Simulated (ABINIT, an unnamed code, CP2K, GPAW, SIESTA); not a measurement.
# Be2C (Fm-3m, 3 atoms in the cell) computed with different codes at matched settings

Band-structure calculation.

```xyz
3
Lattice="0.0000 2.1568 2.1568 2.1568 0.0000 2.1568 2.1568 2.1568 0.0000" Properties=species:S:1:pos:R:3 pbc="T T T"
Be     3.2353     3.2353     3.2353
Be     1.0784     1.0784     1.0784
C      0.0000     0.0000     0.0000
```

Shared settings, as the unnamed code writes them: kpoints.mp_grid.grid = 7 7 7; scf.occupations.method = fermi_dirac; scf.occupations.width = 0.0007 Ry. Potentials and cutoffs stand in the table.

```tsv
code	model	gap along the path (eV)	smallest direct gap (eV)	cutoff
ABINIT	PBE, norm-conserving pseudopotentials (PseudoDojo nc-sr-05 PBE standard)	1.18	4.19	44 Ha
GPAW	PBE, GPAW PAW datasets PBE (gpaw-data 1.0.1)	1.16	4.13	900 eV
unnamed code	PBE, default PAW files	1.17	4.16	30.9 Ry
CP2K	PBE, GPW, DZVP-MOLOPT-SR-GTH basis, GTH-PBE potentials (GTH_POTENTIALS)	2.51	4.00	grid 600 Ry
SIESTA	GGA PBE, numerical atomic orbitals DZP, PseudoDojo PBE standard norm-conserving potentials (rewritten from UPF to PSML)	1.18	3.98	grid 300 Ry
```

The spread over the programs that give each value: gap along the path within 1.35 eV; smallest direct gap within 0.21 eV.

CP2K and SIESTA use small atom-centred bases, whose incompleteness enters pressures, forces and empty levels differently from a plane-wave cutoff.

In the gap along the path, CP2K stands apart from the plane-wave programs.

The starting cell comes from a database of computed structures (which also holds hypothetical and non-ambient phases and stackings), without a prior relaxation at this level. Its lattice was rescaled by a random factor within 2.5 % of one.

Left out of this page: Quantum ESPRESSO, Elk and FLEUR (not drawn, or without a comparable value).

Keys are those of the unnamed code.
